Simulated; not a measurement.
```
CELL_PARAMETERS angstrom
      4.29019     0.00000     0.00000
      0.00000     4.29019     0.00000
      0.00000     0.00000    35.04961
ATOMIC_POSITIONS crystal
  Al 0.00000 0.00000 0.00239
  As 0.50000 0.00000 0.04086
  Al 0.50000 0.50000 0.07928
  As 0.00000 0.50000 0.11771
  Al 0.00000 0.00000 0.15610
  As 0.50000 0.00000 0.19449
  Al 0.50000 0.50000 0.23289
  As 0.00000 0.50000 0.27128
  Al 0.00000 0.00000 0.30971
  As 0.50000 0.00000 0.34813
  Al 0.50000 0.50000 0.38660
  As 0.00000 0.50000 0.42438
  In 0.00000 0.00000 0.46971
  As 0.50000 0.00000 0.51459
  In 0.50000 0.50000 0.55954
  As 0.00000 0.50000 0.60451
  In 0.00000 0.00000 0.64950
  As 0.50000 0.00000 0.69449
  In 0.50000 0.50000 0.73948
  As 0.00000 0.50000 0.78448
  In 0.00000 0.00000 0.82944
  As 0.50000 0.00000 0.87440
  In 0.50000 0.50000 0.91928
  As 0.00000 0.50000 0.96461
```

All values below come from PBE (plane waves to 420 eV, PAW). Spin–orbit coupling is left out; PBE gaps are too small against experiment. Its k-point mesh 7×7×1, Fermi–Dirac width 0.01 eV.

This cell holds two materials in layers. Name them, and give its gap.

A (001) superlattice of 6 double layers of AlAs and 6 of InAs (both in the zinc blende type), in-plane lattice that of InAs strained by -2 %; the cell holds Al6As12In6.
strain of bulk AlAs held on this lattice, in plane and along the normal: +5.91 %, then -5.98 %
strain of bulk InAs held on this lattice, in plane and along the normal: -1.94 %, then +1.98 %
PBE gap of the superlattice over the mesh and listed points off it: 0.16 eV
